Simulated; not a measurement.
```
CELL_PARAMETERS angstrom
      4.36992     0.00000     0.00000
      0.00000     4.36992     0.00000
      0.00000     0.00000    52.44739
ATOMIC_POSITIONS crystal
  Zn 0.00000 0.00000 0.00093
  Se 0.50000 0.00000 0.02603
  Zn 0.50000 0.50000 0.05084
  Se 0.00000 0.50000 0.07553
  Zn 0.00000 0.00000 0.10028
  Se 0.50000 0.00000 0.12501
  Zn 0.50000 0.50000 0.14975
  Se 0.00000 0.50000 0.17449
  Zn 0.00000 0.00000 0.19924
  Se 0.50000 0.00000 0.22399
  Zn 0.50000 0.50000 0.24875
  Se 0.00000 0.50000 0.27351
  Zn 0.00000 0.00000 0.29828
  Se 0.50000 0.00000 0.32305
  Zn 0.50000 0.50000 0.34783
  Se 0.00000 0.50000 0.37261
  Zn 0.00000 0.00000 0.39739
  Se 0.50000 0.00000 0.42218
  Zn 0.50000 0.50000 0.44697
  Se 0.00000 0.50000 0.47175
  Zn 0.00000 0.00000 0.49654
  Se 0.50000 0.00000 0.52133
  Zn 0.50000 0.50000 0.54611
  Se 0.00000 0.50000 0.57089
  Zn 0.00000 0.00000 0.59567
  Se 0.50000 0.00000 0.62045
  Zn 0.50000 0.50000 0.64522
  Se 0.00000 0.50000 0.66999
  Zn 0.00000 0.00000 0.69475
  Se 0.50000 0.00000 0.71951
  Zn 0.50000 0.50000 0.74426
  Se 0.00000 0.50000 0.76901
  Zn 0.00000 0.00000 0.79375
  Se 0.50000 0.00000 0.81849
  Zn 0.50000 0.50000 0.84323
  Se 0.00000 0.50000 0.86797
  Zn 0.00000 0.00000 0.89266
  Se 0.50000 0.00000 0.91747
  Zn 0.50000 0.50000 0.94257
  Te 0.00000 0.50000 0.97175
```

Calculation: PBE (plane waves to 420 eV, PAW). Scalar-relativistic, without spin–orbit coupling; with elements this heavy it can move edges by tenths of an eV. Its k-point mesh 6×6×1, Fermi–Dirac width 0.01 eV.

Problem. This cell holds two materials in layers. Name them, and give its gap.

Solution. A (001) superlattice of 19 double layers of ZnSe and 1 of ZnTe (both in the zinc blende type), in-plane lattice that of ZnTe; the cell holds Zn20Se19Te1.
- PBE gap of the superlattice over the mesh and listed points off it: 0.59 eV
